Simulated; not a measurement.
A structure of fcc Rh (1 1 0) on silicon (1 1 0) (film strained to the substrate, started from cuts of the bulks and a machine-learned relaxation; slabs Si16 and Rh16, which can lie off the formulas) off equilibrium:

```xyz
32
Lattice="3.8679 0.0000 0.0483 3.8679 5.4700 0.0969 1.3588 3.0087 24.9202" Properties=species:S:1:pos:R:3 pbc="T T T"
Si     3.1970     2.6389     2.4774
Si     5.1273     3.9990     2.5517
Si     4.1464     4.6939     0.5059
Si     4.1392     1.7330     0.4919
Si     3.1378     2.6269     6.3313
Si     5.0717     3.9912     6.3751
Si     5.0978     5.3821     4.4542
Si     3.1661     1.2650     4.3877
Si     3.1081     2.5386    10.1987
Si     5.0242     3.9205    10.2779
Si     5.0480     5.3327     8.3221
Si     3.1118     1.2254     8.2416
Si     3.7339     2.6877    14.4807
Si     6.0899     3.1027    12.5598
Si     4.9484     5.1623    12.5317
Si     3.0380     0.8913    11.9461
Rh     3.6751     6.4225    16.1662
Rh     3.6645     3.7779    16.5018
Rh     5.6523     6.8203    14.1564
Rh     5.5901     4.1783    14.6636
Rh     3.6449     3.5834    19.0914
Rh     3.6405     6.3591    18.9400
Rh     5.5865     5.1148    17.6369
Rh     5.5882     7.7628    17.6038
Rh     3.6166     6.2359    21.6860
Rh     3.6154     3.4992    21.7443
Rh     5.5638     7.6429    20.3500
Rh     5.5648     4.9363    20.3377
Rh     3.5798     3.4722    24.5476
Rh     3.5808     6.2037    24.7844
Rh     5.5321     4.8900    23.0506
Rh     5.5375     7.5391    23.0686
```

Calculation: PBE (plane waves to 420 eV, PAW). No spin–orbit coupling; the runs are not spin-polarised. Its k-point mesh 10×6×1, Fermi–Dirac width 0.05 eV.

Question: What forces act on the atoms (eV/Å, in the order given), and what is the pressure?

Answer: 
```csv
atom,Fx,Fy,Fz
Si1,0.132,0.104,0.074
Si2,-0.251,-0.224,-0.024
Si3,0.058,-0.201,-0.117
Si4,0.013,0.209,-0.078
Si5,-0.008,-0.004,-0.092
Si6,-0.003,-0.177,-0.039
Si7,0.156,0.208,0.127
Si8,-0.228,-0.165,0.105
Si9,0.085,-0.067,-0.175
Si10,0.086,0.012,0.285
Si11,-0.015,0.036,0.137
Si12,0.038,-0.113,-0.233
Si13,0.002,0.013,0.237
Si14,-0.017,0.351,0.768
Si15,-0.359,-0.014,-0.408
Si16,0.006,-0.280,-0.258
Rh17,0.121,-0.270,0.520
Rh18,-0.082,0.161,-0.146
Rh19,0.064,0.364,-0.096
Rh20,0.086,-0.070,-0.499
Rh21,-0.048,-0.034,-0.411
Rh22,0.017,-0.069,0.155
Rh23,0.033,-0.472,-0.163
Rh24,0.041,0.032,0.524
Rh25,-0.024,0.128,-0.029
Rh26,0.017,0.180,-0.343
Rh27,-0.016,0.255,0.214
Rh28,-0.006,-0.107,0.084
Rh29,0.058,0.062,-0.058
Rh30,0.044,0.035,0.146
Rh31,0.083,-0.256,-0.108
Rh32,-0.082,0.372,-0.101
```

Pressure: 0.18 GPa.
